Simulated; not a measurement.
Band offset of AlN/Al0.5Ga0.5N (10-10) on AlN by the potential line-up, from a (10-10) superlattice of 4 layers of AlN and 6 of Al0.5Ga0.5N (both in the wurtzite type), in-plane lattice that of AlN; the cell holds Al28N40Ga12 (the alloy is one fixed pattern in a 16-atom cell, repeated, and so ordered). Offsets are the edge of Al0.5Ga0.5N less that of AlN.

Levels used, each named beside its values: PBE (plane waves to 420 eV, PAW); HSE06 (plane waves to 420 eV, PAW). Geometries and values that name no level are of the first. Scalar-relativistic, without spin–orbit coupling; PBE gaps are too small against experiment. Its k-point mesh 4×5×1, Fermi–Dirac width 0.01 eV. HSE06 ran on meshes of its own (6×4×4, 3×4×3); its edges and gaps are taken over the mesh and over extra points off it, mostly where PBE has its edges.

```
quantity (eV)                                          AlN  Al0.5Ga0.5N
---------------------------------------------------  -----  -----------
valence edge over the bulk's mean potential (HSE06)  2.729        3.273
conduction edge over the same (HSE06)                8.110        7.540
```

In the superlattice the mean electrostatic potential energy in Al0.5Ga0.5N lies -0.161 eV against that in AlN (PBE).

Q: Work out the offsets and the type of alignment.

A: Valence: 3.273 − (2.729) + (-0.161) = +0.383 eV. Conduction: 7.540 − (8.110) + (-0.161) = -0.731 eV. The junction is type I (straddling).
